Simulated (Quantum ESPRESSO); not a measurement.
A working Quantum ESPRESSO input for MgH2 (Pbcn, 12 atoms in the cell) (DFT, LDA (PZ), plane waves, GBRV 1.5 ultrasoft (LDA) pseudopotentials):

```fortran
&control
 calculation = 'scf'
 prefix = 'MgH2'
 outdir = './tmp/'
 pseudo_dir = './'
 verbosity = 'high'
 tprnfor = .true.
 tstress = .true.
/
&system
 ibrav = 0
 nat = 12
 ntyp = 2
 ecutwfc = 40
 ecutrho = 200
 occupations = 'fixed'
 nbnd = 32
/
&electrons
 conv_thr = 1e-10
 mixing_beta = 0.3
/
ATOMIC_SPECIES
Mg    24.3050  mg_lda_v1.4.uspp.F.UPF
H      1.0080  h_lda_v1.4.uspp.F.UPF
ATOMIC_POSITIONS crystal
Mg    0.5000000000    0.8315300000    0.7500000000
Mg    0.5000000000    0.1684700000    0.2500000000
Mg    0.0000000000    0.6684700000    0.2500000000
Mg    0.0000000000    0.3315300000    0.7500000000
H     0.7276900000    0.8910700000    0.4198100000
H     0.2723100000    0.1089300000    0.5801900000
H     0.7723100000    0.6089300000    0.9198100000
H     0.2276900000    0.3910700000    0.0801900000
H     0.2276900000    0.6089300000    0.5801900000
H     0.7723100000    0.3910700000    0.4198100000
H     0.2723100000    0.8910700000    0.0801900000
H     0.7276900000    0.1089300000    0.9198100000
K_POINTS automatic
4 3 4  0 0 0
CELL_PARAMETERS angstrom
   4.4790700000     0.0000000000     0.0000000000
   0.0000000000     5.3926200000     0.0000000000
   0.0000000000     0.0000000000     4.8955000000
```

The run converged in 11 iterations: free energy E − TS -6933.7397 eV; top of the valence band (on the code's own zero) 2.04 eV; gap on the k-point mesh 3.41 eV; pressure -1.63 GPa; largest force (vector length) 0.029 eV/Å. Each of these slips is then made, one at a time:

(1)
```diff
@@ &system @@
+ conv_thr = 1e-10
@@ &electrons @@
- conv_thr = 1e-10
```

(2)
```diff
- ecutrho = 200
```

### Question
How does each altered input end?

### Answer

(1) A keyword in the wrong namelist. The program stopped before any SCF iteration.
```
Error in routine  read_namelists (1):
bad line in namelist &system: " conv_thr = 1e-10" (error could be in the previous line)
```

(2) The density cutoff falls back to its default, four times ecutwfc. That is lower than the value set before, but does no visible harm here. The run converged in 11 iterations, and against the sound input the free energy is nearly the same (within 1 meV/atom), the pressure stays at -1.63 GPa, the largest force stays at 0.029 eV/Å and the gap on the mesh stays at 3.411 eV.

The starting cell comes from a database of computed structures (which also holds hypothetical and non-ambient phases and stackings), without a prior relaxation at this level.

Left out of this page: 3 runs of the series outside the window shown, repeating another row's setting, or not comparable.
